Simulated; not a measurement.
Starting structure for a constructed model of the (0001) surface of wurtzite ZnO, Zn-terminated, 2x2 In adatom at T4 (bottom of the slab: 2 H on 4 bottom sites).

```xyz
43
Lattice="6.5590 0.0000 0.0000 -3.2795 5.6802 0.0000 0.0000 0.0000 30.5000" Properties=species:S:1:pos:R:3 pbc="T T T"
O      1.6397     0.9467     9.1609
O      4.9192     0.9467     9.1609
O      0.0000     3.7868     9.1609
O      3.2795     3.7868     9.1609
Zn     0.0000     1.8934     9.8010
Zn     3.2795     1.8934     9.8010
Zn    -1.6397     4.7335     9.8010
Zn     1.6397     4.7335     9.8010
O      0.0000     1.8934    11.8077
O      3.2795     1.8934    11.8077
O     -1.6397     4.7335    11.8077
O      1.6397     4.7335    11.8077
Zn     1.6397     0.9467    12.4479
Zn     4.9192     0.9467    12.4479
Zn     0.0000     3.7868    12.4479
Zn     3.2795     3.7868    12.4479
O      1.6397     0.9467    14.4546
O      4.9192     0.9467    14.4546
O      0.0000     3.7868    14.4546
O      3.2795     3.7868    14.4546
Zn     0.0000     1.8934    15.0948
Zn     3.2795     1.8934    15.0948
Zn    -1.6397     4.7335    15.0948
Zn     1.6397     4.7335    15.0948
O      0.0000     1.8934    17.1015
O      3.2795     1.8934    17.1015
O     -1.6397     4.7335    17.1015
O      1.6397     4.7335    17.1015
Zn     1.6397     0.9467    17.7417
Zn     4.9192     0.9467    17.7417
Zn     0.0000     3.7868    17.7417
Zn     3.2795     3.7868    17.7417
O      1.6397     0.9467    19.7484
O      4.9192     0.9467    19.7484
O      0.0000     3.7868    19.7484
O      3.2795     3.7868    19.7484
Zn     0.0000     1.8934    20.3886
Zn     3.2795     1.8934    20.3886
Zn    -1.6397     4.7335    20.3886
Zn     1.6397     4.7335    20.3886
H      1.6397     0.9467     8.1309
H      3.2795     3.7868     8.1309
In     1.6397     0.9467    22.3691
```

All values below come from PBE (plane waves to 420 eV, PAW).

Slab: 43 atoms, 14.2 Å thick at the start with caps and adatoms; k 4x4x1, smearing 0.025 eV, dipole-corrected; 8 atoms held, the rest relaxed; symmetry of the start imposed; spin-polarised, no spin-orbit, no U. Held atoms (counted from 1): 9, 10, 11, 12, 13, 14, 15, 16.

**Question.** Which atoms move most when this structure relaxes, how far, and what energy is gained?

**Answer.** the energy falls by 0.76 eV. The run ends with a moment of 0.0 μB a cell, a value that depends on the mesh. In PBE it is, or lies within 0.01 eV a 1x1 cell of, the lowest of the 2 structures of its composition computed so far; subsurface sites and larger cells were not tried. Moves over a fifth of the largest (Å, atoms counted from 1):

```json
[
 {"atom": "In43", "Δx": "0.00", "Δy": "0.00", "Δz": "0.18"},
 {"atom": "Zn6", "Δx": "0.13", "Δy": "-0.07", "Δz": "0.03"},
 {"atom": "Zn7", "Δx": "0.13", "Δy": "-0.07", "Δz": "0.03"},
 {"atom": "Zn40", "Δx": "0.00", "Δy": "0.00", "Δz": "-0.15"},
 {"atom": "Zn5", "Δx": "-0.10", "Δy": "0.06", "Δz": "-0.03"},
 {"atom": "Zn8", "Δx": "-0.10", "Δy": "0.06", "Δz": "-0.03"},
 {"atom": "Zn37", "Δx": "-0.04", "Δy": "0.02", "Δz": "0.07"},
 {"atom": "Zn38", "Δx": "0.04", "Δy": "0.02", "Δz": "0.06"},
 {"atom": "Zn39", "Δx": "0.00", "Δy": "-0.05", "Δz": "0.06"},
 {"atom": "H41", "Δx": "0.03", "Δy": "-0.02", "Δz": "0.08"},
 {"atom": "H42", "Δx": "0.03", "Δy": "-0.02", "Δz": "0.08"}
]
```

Path of the relaxation:

```csv
step,E − E_final (eV)
1,0.762
2,0.211
3,0.014
4,0.005
5,0.000
6,0.000
7,0.000
```
